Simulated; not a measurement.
WSe2 monolayer (WSe2 trigonal-prismatic (1H)), on its own PBE+D3(BJ) lattice.

```xyz
3
Lattice="3.2855 0.0000 0.0000 -1.6427 2.8453 0.0000 0.0000 0.0000 21.3600" Properties=species:S:1:pos:R:3 pbc="T T T"
Se     1.6427     0.9484     8.9952
W      0.0000     1.8969    10.6800
Se     1.6427     0.9484    12.3648
```

Values marked by level come from PBE+D3(BJ) (plane waves to 420 eV, PAW); PBE+D3(BJ) with spin-orbit coupling (plane waves to 420 eV, PAW). Geometries and values that name no level are of the first. Values not marked SOC have no spin–orbit coupling. Its k-point mesh 12×12×1, Fermi–Dirac width 0.01 eV.

All levels ran on one geometry. Both gaps are indirect here: the valence band tops out at K, and the conduction band has its minimum between Γ and K.

```
level       mesh  gap (eV)
-------  -------  --------
PBE      12×12×1      1.65
PBE+SOC  12×12×1      1.29
```

How far does spin–orbit coupling split the highest valence and lowest conduction levels at K?

The top two valence levels by 456 meV, the lowest two conduction levels by 45 meV (PBE+SOC).
